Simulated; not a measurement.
# Response to strain in AlV2C

Base system: AlV2C (space group P6_3/mmc, No. 194; a = 2.9052 Å, c = 13.1346 Å). Axes: x lies along a and z along c of the hexagonal cell.

Strains are applied to the cell and any free atomic positions relax; under biaxial strain the out-of-plane vector relaxes too.

Level of theory: PBE (plane waves to 420 eV, PAW, no spin-orbit coupling).

| variant | volume per atom | space group |
|---|---|---|
| base | 12.00 Å³ | P6_3/mmc (No. 194) |
| biaxial strain −2.15 %, plane normal [001], relaxed out of plane | 11.65 Å³ | P6_3/mmc (No. 194) |
| biaxial strain +1.41 %, plane normal [001], relaxed out of plane | 12.23 Å³ | P6_3/mmc (No. 194) |
| biaxial strain +2.09 %, plane normal [001], relaxed out of plane | 12.34 Å³ | P6_3/mmc (No. 194) |
| isotropic strain −2.13 % | 11.25 Å³ | P6_3/mmc (No. 194) |
| isotropic strain −1.64 % | 11.42 Å³ | P6_3/mmc (No. 194) |
| uniaxial strain ε_xx = −4.27 % | 11.49 Å³ | Cmcm (No. 63) |
| uniaxial strain ε_xx = +5.52 % | 12.66 Å³ | Cmcm (No. 63) |

Without a gap, meshes like the base's 18×18×4 leave anisotropic stresses uncertain by several tenths of a GPa, and small strain energies with them. Stability against distortions was not tested. Seeded moments were not kept for the base. All final runs are without spin polarisation.

The program is a quantum-chemistry and plane-wave code.
